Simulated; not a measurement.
TaCo (Pm-3m, No. 221, 2 atoms in the cell; start mp-1009826), treated with PBEsol (plane waves, PAW).

Run with plane-wave cutoff 520 eV, 18×18×18 k mesh, Fermi–Dirac smearing 0.05 eV, spin-polarised start, scalar-relativistic PAW data made under PBE.

Cell (relaxed at this level):

```
CoTa
1.0
    3.03931     0.00000     0.00000
    0.00000     3.03931     0.00000
    0.00000     0.00000     3.03931
Ta Co
1 1
Direct
  0.00000   0.00000   0.00000
  0.50000   0.50000   0.50000
```

Task: Predict the bulk modulus B0.

Result: 
- bulk modulus B0: 197 GPa

The run finds no gap.

Note: the magnetic order (ferromagnetic, 1.60 μB per cell) was assumed, not searched for or taken from measurement; the bulk modulus is −V dP/dV from two relaxed cells at ±2 % in volume, between which the moment grows from 1.33 to 1.67 μB per cell, so it includes the moment's response to volume; the relaxation could not lower the start's symmetry, so the cell can be a saddle point above a distorted one.

Spin–orbit coupling is not included.

Cost on a shared machine: very roughly 120 core-seconds.

A start named mp-… is a Materials Project structure, which need not be a measured phase.
